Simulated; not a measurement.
A self-consistent single point of CrNi3 (P4mm, 4 atoms in the cell) with the unnamed code.

Method: PBEsol, default PAW files made with PBE (plane waves; the unnamed code).

The change in words: lattice scaled by 0.98; kpoints.mp_grid.grid: 9 9 9 → 7 7 7; scf.occupations.width: 0.1 eV → 0.05 eV. Reference geometry:
```
CELL_PARAMETERS angstrom
      3.55519     0.00000     0.00000
      0.00000     3.55519     0.00000
      0.00000     0.00000     3.55519
ATOMIC_POSITIONS crystal
  Cr 0.00000 0.00000 0.01406
  Ni 0.00000 0.50000 0.50000
  Ni 0.50000 0.00000 0.50000
  Ni 0.50000 0.50000 0.00000
```
Moments meant for the start (each program seeds them in its own way; μB, in the order of the atoms Cr Ni Ni Ni): 3.0 0.0 0.0 0.0.

Reference input (self-consistent single point, DFT, PBEsol, plane waves, default PAW files made with PBE): basis.ecutwfc = 420 eV; kpoints.mp_grid.grid = 9 9 9; hamiltonian.xc = pbesol; hamiltonian.pseudopotentials = {kind: paw} (the program's default PAW files); magnetization.spin_polarized = true; scf.occupations.method = gaussian; scf.occupations.width = 0.1 eV. This run's input differs from it in these lines:

Unnamed-code input:
```diff
@@ -2,10 +2,10 @@
   lattice:
-    - [3.555194, 0.000000, 0.000000]
-    - [0.000000, 3.555194, 0.000000]
-    - [0.000000, 0.000000, 3.555194]
+    - [3.484090, 0.000000, 0.000000]
+    - [0.000000, 3.484090, 0.000000]
+    - [0.000000, 0.000000, 3.484090]
   atoms:
-    - { symbol: Cr, position_ang: [0.000000, 0.000000, 0.050000], spin: 3.0 }
-    - { symbol: Ni, position_ang: [0.000000, 1.777597, 1.777597] }
-    - { symbol: Ni, position_ang: [1.777597, 0.000000, 1.777597] }
-    - { symbol: Ni, position_ang: [1.777597, 1.777597, 0.000000] }
+    - { symbol: Cr, position_ang: [0.000000, 0.000000, 0.049000], spin: 3.0 }
+    - { symbol: Ni, position_ang: [0.000000, 1.742045, 1.742045] }
+    - { symbol: Ni, position_ang: [1.742045, 0.000000, 1.742045] }
+    - { symbol: Ni, position_ang: [1.742045, 1.742045, 0.000000] }
 basis:
@@ -14,3 +14,3 @@
   mp_grid:
-    grid: [9, 9, 9]
+    grid: [7, 7, 7]
 hamiltonian:
@@ -24,3 +24,3 @@
     method: gaussian
-    width: 0.1
+    width: 0.05
 output:
```

Output (repeated stretches shortened):

```
SCF iter   1: F=—  HF=-20764.228113 eV  |F-HF|=—  |Δ(HF+E_count)|=         —  Δρ=1.49e-1 (↑1.49e-1 ↓7.71e-2)  dr2=1.21e1  dr2_m=2.49e0  M=1.837 μB ∫|m|=1.869 μB  β_m=0.30  ethr=3.10e-3  ⟨swp⟩=5.0  Hψ=10577  notcnv=0  defer=9
Mixer restart at iter 1: flushing history
all-band conjugate gradients solve this SCF's bands
preconditioner: auto → Kerker (q_TF=auto, 2.953 Å⁻¹)
   [... lines left out ...]
SCF iter  14: F=—  HF=-20764.101839 eV  |F-HF|=—  |Δ(HF+E_count)|=   2.18e-8  Δρ=5.93e-6 (↑5.93e-6 ↓3.72e-6)  dr2=3.10e-8  dr2_m=7.11e-10  M=2.158 μB ∫|m|=2.387 μB  β_m=0.95  ethr=1.68e-10  ⟨swp⟩=2.0  Hψ=4849  notcnv=0  defer=212
SCF iter  15: F=-20764.101839 eV  HF=-20764.101839 eV  |F-HF|=3.55e-8  |Δ(HF+E_count)|=   1.53e-9  Δρ=5.40e-6 (↑5.40e-6 ↓4.35e-6)  dr2=3.60e-8  dr2_m=1.77e-10  M=2.158 μB ∫|m|=2.387 μB  ethr=4.56e-11  ⟨swp⟩=7.4  Hψ=12574  notcnv=0
SCF 1 converged in 15 iterations: F = -20764.101839 eV  dr2 = 3.60e-8
Magnetization: 2.1585 μB (35.0792 up, 32.9208 down)
Absolute magnetization: 2.5071 μB (∫|ρ↑−ρ↓|, with the PAW one-centre terms)
Spin contamination: 0.1514 ħ² per cell (⟨S²⟩ above its minimum at these occupations)
Per-site moments (μB) at R_I (Å): [(1.9085517745724325, 1.0020542981920042), (0.029430155985836648, 1.0020542981920042), (0.029430155985836474, 1.0020542981920042), (0.028285265748801136, 1.0162447619214985)]
Free energy (F): -20764.101839 eV
Internal energy: -20764.096154 eV  (E = F + TS)
E sigma→0 (E₀):  -20764.098996 eV
Entropy (-TS):   -0.005686 eV (-1.421 meV/atom)
Fermi energy:    19.480880 eV
--- Forces (eV/Å), atoms counted from 1 ---
  atom   1  Cr     0.00000000     0.00000000    -0.41976421
   [... lines left out ...]
  atom   4  Ni     0.00000000     0.00000000     0.04343235
--- Stress (GPa, compression-positive) ---
        2.610209       0.000000       0.000000
        0.000000       2.610209       0.000000
        0.000000       0.000000       2.560220
  P = ⅓ Tr σ = 2.5935 GPa (25.935 kbar)
  The stress holds the Pulay correction. Without it, at fixed plane waves, as pw.x and ABINIT print it: P = 2.5219 GPa
```

The run converged in 15 iterations. Against the reference run the free energy drops by 15.6 meV/atom, the pressure goes from -10.01 to 2.59 GPa, the largest force goes from 0.339 to 0.420 eV/Å and the size of the net moment stays at 0.54 μB/atom.

The starting cell comes from a database of computed structures (which also holds hypothetical and non-ambient phases and stackings), without a prior relaxation at this level. Its lattice was rescaled by up to half a per cent. One atom was moved a little off its site on purpose. For this run, on top of that: lattice scaled by 0.98. Only a start with the moment on Cr and none on Ni was run; starts with Ni moments parallel or antiparallel to Cr's were not compared. The unnamed code's pressure includes its estimate of the finite-basis (Pulay) stress.

Cost on one core of a shared machine: roughly 30 s.
